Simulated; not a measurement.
Here is the system:

End structure of monolayer 1T SnSe2 under +6 % biaxial strain:

```xyz
3
Lattice="4.1006 0.0000 0.0000 -2.0503 3.5512 0.0000 0.0000 0.0000 22.5000" Properties=species:S:1:pos:R:3 pbc="T T T"
Sn     0.0000     0.0000    11.2500
Se     0.0000     2.3675    12.7667
Se     2.0503     1.1837     9.7333
```

Slab: 3 atoms; k 9x9x1, smearing 0.025 eV, dipole-corrected; all atoms relaxed; symmetry of the start imposed; no spin, no spin-orbit, no U.

Task: What is the computed gap of the slab on its k-mesh (PBE)?

Result: 0.94 eV

Task: What highest filled level below the top vacuum level does PBE give?

Result: 6.40 eV
